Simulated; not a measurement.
Take BeTe in the zinc blende structure (space group F-43m, No. 216) as the base.

```cif
data_BeTe
_chemical_formula_sum 'Be1 Te1'
_space_group_name_H-M_alt 'P 1'
_space_group_IT_number 1
_cell_length_a 3.92744
_cell_length_b 3.92744
_cell_length_c 3.92744
_cell_angle_alpha 60.000
_cell_angle_beta 60.000
_cell_angle_gamma 60.000
loop_
_space_group_symop_operation_xyz
  'x, y, z'
loop_
_atom_site_label
_atom_site_type_symbol
_atom_site_fract_x
_atom_site_fract_y
_atom_site_fract_z
_atom_site_occupancy
Be1 Be 0.00000 0.00000 0.00000 1
Te1 Te 0.25000 0.25000 0.25000 1
```

Calculations: DFT with LDA, PAW potentials and a 420 eV plane-wave cutoff, scalar-relativistic without spin-orbit coupling.

Before the change:

| Item | Value |
|---|---|
| Gap character | indirect, Γ → X |
| Band gap | 1.79 eV |
| Smallest direct gap | 3.59 eV |

Perturbation: an isotropic linear strain of +1.00 %; the atoms relax in the strained cell.

Task: How does this affect the gap character, band gap and smallest direct gap?

Result: The gap character remains indirect, Γ → X; the band gap rises by 0.07 eV (1.79 eV → 1.86 eV); the smallest direct gap grows by 0.02 eV (3.59 eV → 3.61 eV).

Spin-orbit coupling, missing from the scalar runs, can matter with Te. No phonon test of stability was made.
